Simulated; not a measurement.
LaScO₃ (Pnma, No. 62) was calculated with r²SCAN (PAW).

Settings: plane-wave cutoff 560 eV, 6×4×6 k mesh (along the axes of the cell as run), Fermi–Dirac smearing 0.01 eV, scalar-relativistic PAW data made under PBE.

Computed at the level's own relaxed cell.

Predict the band gap.


- band gap = 4.50 eV

Spin–orbit coupling is not included.

The result took about 11 core-minutes (a rough figure).

The program is an electronic-structure code.
